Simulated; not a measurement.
An unnamed-code run: Mg2Sn with a change (uniaxial strain ε_zz = +1.00 %); PBE in the unnamed code (plane waves to 420 eV, PAW, without spin-orbit coupling).

Input:

Unnamed-code input:
```yaml
crystal:
  lattice:
    - [0, 3.4087918507, 3.4428797692]
    - [3.4087918507, 0, 3.4428797692]
    - [3.4087918507, 3.4087918507, 0]
  atoms:
    - { symbol: Mg, position: [0.25, 0.25, 0.25] }
    - { symbol: Mg, position: [0.75, 0.75, 0.75] }
    - { symbol: Sn, position: [0, 0, 0] }
basis: { ecutwfc: 420, ecutrho_ratio: 4, xc_grid: 2, fft_grid_basis: typed }
kpoints: { mp_grid: { grid: [15, 15, 15] } }
hamiltonian:
  xc: pbe
  dispersion: none
  pseudopotentials: { kind: paw }
scf: { occupations: { method: fermi_dirac, width: 0.1 }, convergence: { dr2_threshold: 0.0000000003 } }
relax: { f_tol: 0.005, max_steps: 50 }
output: { forces: true, stress: true }
checkpoint: { write: state.ck, write_every: 1000 }
```

Output:

```
Relaxation: its limit of steps is 50 (relax.max_steps)
WARN dft: RAYON_NUM_THREADS=1 ignored (pool sized by the plan → 1); use --threads N
Pseudopotentials: kind: paw
Pseudopotential: Mg, paw, valence charge 10
Pseudopotential: Sn, paw, valence charge 14
Functional definition: PBE
Crystal: 3 atoms, lattice volume = 80.012 Å³
Basis set: ecut = 420 eV, 1511 PW (Γ), exchange–correlation on 72×72×72 points (8 copies of the dense FFT grid, shifted against one another)
Bands: 21, of which v1, the nominal top of the filled ones, is band 17 counted from 1 (16 counted from 0)
Symmetry: 16 space group operations
Space group: I4/mmm (ITA 139), of the structure as read, at distance tolerance 4.3e-5 Å
k-points: 288 of 3375
Initial density: superposition of atomic densities (neutral atoms: chi_scale 0, normalization atom), corrected by the library's trained network
Initial wavefunctions: pseudopotential atomic-orbital guess
Eigensolver: davidson
Functional: x = pbe(κ = 0.804, μ = 0.2195149727645171), c = pbe(β = 0.06672455060314922)
SCF iter   1: F=—  HF=-9872.400753 eV  |F-HF|=—  |Δ(HF+E_count)|=         —  Δρ=3.13e-3  dr2=1.95e-2  ethr=1.77e-3  ⟨swp⟩=6.1  Hψ=30173  notcnv=0
all-band conjugate gradients solve this SCF's bands
preconditioner: auto → Kerker (q_TF=auto, 2.366 Å⁻¹)
SCF iter   2: F=—  HF=-9872.397996 eV  |F-HF|=—  |Δ(HF+E_count)|=   2.76e-3  Δρ=2.25e-3  dr2=1.06e-2  ethr=5.73e-5  ⟨swp⟩=1.1  Hψ=8384  notcnv=0
SCF iter   3: F=—  HF=-9872.395525 eV  |F-HF|=—  |Δ(HF+E_count)|=   2.47e-3  Δρ=5.64e-4  dr2=4.55e-4  ethr=3.11e-5  ⟨swp⟩=2.0  Hψ=7188  notcnv=0
SCF iter   4: F=—  HF=-9872.395568 eV  |F-HF|=—  |Δ(HF+E_count)|=   4.21e-5  Δρ=3.13e-4  dr2=1.78e-4  ethr=1.34e-6  ⟨swp⟩=2.0  Hψ=7862  notcnv=0
SCF iter   5: F=—  HF=-9872.395742 eV  |F-HF|=—  |Δ(HF+E_count)|=   1.75e-4  Δρ=1.39e-4  dr2=3.30e-5  ethr=5.25e-7  ⟨swp⟩=2.0  Hψ=7190  notcnv=0
SCF iter   6: F=—  HF=-9872.395780 eV  |F-HF|=—  |Δ(HF+E_count)|=   3.77e-5  Δρ=4.33e-5  dr2=1.50e-6  ethr=9.71e-8  ⟨swp⟩=3.0  Hψ=11079  notcnv=0
SCF iter   7: F=—  HF=-9872.395782 eV  |F-HF|=—  |Δ(HF+E_count)|=   1.83e-6  Δρ=1.72e-5  dr2=2.39e-7  ethr=4.42e-9  ⟨swp⟩=2.0  Hψ=11039  notcnv=0
SCF iter   8: F=—  HF=-9872.395782 eV  |F-HF|=—  |Δ(HF+E_count)|=   1.40e-7  Δρ=3.60e-6  dr2=1.29e-8  ethr=7.03e-10  ⟨swp⟩=2.0  Hψ=8737  notcnv=0
SCF iter   9: F=—  HF=-9872.395782 eV  |F-HF|=—  |Δ(HF+E_count)|=   2.59e-9  Δρ=6.59e-7  dr2=4.81e-10  ethr=3.80e-11  ⟨swp⟩=2.0  Hψ=8695  notcnv=0
SCF iter  10: F=-9872.395782 eV  HF=-9872.395782 eV  |F-HF|=9.09e-12  |Δ(HF+E_count)|=  6.18e-11  Δρ=6.49e-8  dr2=3.55e-12  ethr=1.00e-12  ⟨swp⟩=5.0  Hψ=20769  notcnv=0
SCF 1 converged in 10 iterations: F = -9872.395782 eV  dr2 = 3.55e-12
relax step   1: F+E_penalty+E_count = -9872.39578172 eV  Δ(F+E_penalty+E_count) = +0.000e0 eV  max|allowed force component| = 2.776e-17 eV/Å  Δτ_max = 0.0000 Å  (10 SCF iters, accepted)
the relaxation is at rest under the 16 symmetry operations that the run kept from its start: a minimum is not shown …
SCF converged after 10 iterations
Free energy (F): -9872.395782 eV
Harris-Foulkes:  -9872.395782 eV  (|F-HF|=9.09e-12)
Internal energy: -9872.384499 eV  (E = F + TS)
E sigma→0 (E₀):  -9872.390141 eV
Entropy (-TS):   -0.011282 eV (-3.761 meV/atom)
Fermi energy:    6.653518 eV
--- Per-component energies (eV) ---
  E_band       = -838.534957
  E_kinetic    = 338.072381
  E_local      = -4436.664770  (includes V_loc(G=0)·N_el)
  E_nonlocal   = 159.059986
  E_hartree    = 1843.382852
  E_xc         = -439.264316
  E_vxc        = -169.501743  (∫ρ·V_xc dr)
  E_paw        = -4723.812248  (= ΣΔE_a)
  E_vpaw       = -416.266514  (= ΣTr[D̂ρ^β])
  E_aug_tail   = -0.000002  (compensation charges beyond the density's cutoff)
  E_ewald      = -2613.158383
  E_smearing   = -0.011282  (= −TS)
  E_closure    = 0.000000  (closes the sum)
  Σ components = -9872.395782   (vs F -9872.395782, Δ=0.00e0)
  [band-id]    e_kinetic+e_local+e_nonlocal+2·e_hartree+e_vxc+e_vpaw+e_augmentation_tail = -838.534958   (vs E_band -838.534957, Δ=-1.43e-6)
--- Forces (eV/Å), atoms counted from 1 ---
  atom   1  Mg     0.00000000     0.00000000    -0.00000000
  atom   2  Mg    -0.00000000    -0.00000000     0.00000000
  atom   3  Sn     0.00000000     0.00000000     0.00000000
  max |Σ_I F_I| component: 3.47e-18 eV/Å
--- Stress (GPa, compression-positive) ---
       -0.247432       0.000000      -0.000000
        0.000000      -0.247432      -0.000000
       -0.000000      -0.000000      -0.683780
  P = ⅓ Tr σ = -0.3929 GPa (-3.929 kbar)
  The stress holds the Pulay correction. Without it, at fixed plane waves, as pw.x and ABINIT print it: P = -0.4020 GPa
  The stress includes an estimate of the error left by incomplete SCF convergence (largest component -0.0000 GPa).
--- Band table ---
  band table: none
--- Relaxed structure (1 steps of the walk, 1 accepted, 0 SCFs on fresh bases) ---
  F+E_penalty+E_count = -9872.39578172 eV   max|allowed force component| = 2.776e-17 eV/Å
  atoms:
    - { symbol: Mg, position: [0.25, 0.25, 0.24999999999999994] }
    - { symbol: Mg, position: [0.75, 0.75, 0.7499999999999998] }
    - { symbol: Sn, position: [0.0, 0.0, 0.0] }
```

No phonon test of stability was made. The cell was made from Mg$_{2}$Sn (space group Fm-3m, No. 225) by this change: uniaxial strain ε_zz = +1.00 %.
